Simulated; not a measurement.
Start from WSe2 (space group P6_3/mmc, No. 194; a = 3.2790 Å, c = 12.7862 Å; layered, stacked along the Cartesian z axis). Axes: x lies along a and z along c of the hexagonal cell.

All numbers come from PBE-D3(BJ), scalar-relativistic without spin-orbit coupling.

For the base:

- Shortest interatomic distance: 2.534 Å
- Band gap: 0.87 eV

It is then changed as follows: the cell is compressed by 0.60 % along x with no lateral relaxation, atoms relaxed at fixed cell.

Predict the new stress.

The stress (xx, yy, zz, yz, xz, xy; compression positive) amounts to (1.24, 0.22, 0.07, 0.00, 0.00, 0.00) GPa.

What happens to the shortest interatomic distance?

The shortest interatomic distance falls by 0.003 Å to 2.531 Å.

Estimate the effect on the band gap.

The band gap goes up by 0.02 eV (0.87 eV → 0.89 eV).

What does the calculation give for the energy relative to the base after the change?

The energy increases by 0.5 meV/atom.

With W present, leaving out spin-orbit coupling can change the band edges. The cells carry an imposed strain or load. Stability against distortions was not tested.
